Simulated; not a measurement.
## A computed series for CaTiO3: response to strain

The reference is CaTiO3 in the cubic perovskite structure (space group Pm-3m, No. 221; a = 3.852 Å; a model cell). Axes: x, y, z lie along the cube axes.

Strains are applied to the cell and any free atomic positions relax; under biaxial strain the out-of-plane vector relaxes too; under stress the whole cell relaxes.

Level of theory: plane-wave PAW DFT at the r2SCAN level (unnamed code 500 eV), no SOC.

Notes on the quantities. energy relative to the base: free energy F.

| case | gap character | energy relative to the base | smallest direct gap |
|---|---|---|---|
| base | indirect, R → Γ | 0 meV/atom | 2.80 eV |
| biaxial strain −0.79 %, plane normal [001], relaxed out of plane | indirect, A → Γ | +1.9 meV/atom | 2.80 eV |
| isotropic strain +1.42 % | indirect, R → Γ | +12 meV/atom | 2.72 eV |
| uniaxial strain ε_xx = +0.82 % | indirect, A → Γ | +0.9 meV/atom | 2.78 eV |
| uniaxial strain ε_xx = +2.07 % | indirect, A → Γ | +5.3 meV/atom | 2.75 eV |
| uniaxial strain ε_zz = −1.11 % | indirect, A → Γ | +1.7 meV/atom | 2.79 eV |
| uniaxial stress, 5 GPa tension along x | indirect, A → Γ | +3.1 meV/atom | 2.77 eV |
| uniaxial stress, 1 GPa compression along x | indirect, A → Γ | +0.1 meV/atom | 2.79 eV |

Beyond what the load breaks, stability against distortions was not tested. All final runs are without spin polarisation. Many cubic perovskites are stable only at high temperature; tilts and polar distortions were not tested. Labels are those of the standard path for the cell's own space group.
